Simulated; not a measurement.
SrO under load (space group R-3m), PBE, rigid bands. Condition of this run: biaxial stress in (111) of -7.2 GPa (compression positive) (the target of the relaxation). Band gap 3.20 eV, N_c = 3.48e19 cm⁻³ and N_v = 4.74e19 cm⁻³ at 300 K, conductivity masses of 0.536 mₑ (electrons) and 1.50 mₑ (holes). Take k_BT = 0.02585 eV.

Q: Find the intrinsic carrier density and the intrinsic Fermi level.

A: n_i = √(N_c N_v) exp(−E_g/2k_BT) = 4.06e19 × exp(−61.89) = 5.4e-8 cm⁻³. The level lies (k_BT/2) ln(N_v/N_c) = 4 meV from mid-gap (positive towards the conduction band). Each 0.1 eV added to the gap lowers n_i by a factor of 6.9.

Q: A film of it is 8 nm thick. Estimate the confinement energies in an infinite well.

A: ħ²π²/(2m t²) = 0.376 eV·nm²/(m/mₑ × t²) gives 11.0 meV for electrons and 3.92 meV for holes, so the gap would widen to about 3.21 eV. Finite barriers and nonparabolic bands lower this, and with several valleys or bands the heaviest mass along the normal sets the lowest level, not this average.

Q: What thermal injection velocity √(2k_BT/πm) limits a ballistic channel?

A: 7.35e6 cm/s for electrons and 4.39e6 cm/s for holes, a ratio of √(m_h/m_e) = 1.67, for dilute carriers.

Rigid bands with the computed gap; masses take one relaxation time for all states. Spin-orbit coupling is left out; where it splits the top of the valence band, N_v and the p-type Seebeck coefficient come out somewhat high without it. Geometry: cell and atoms relaxed with PBEsol.
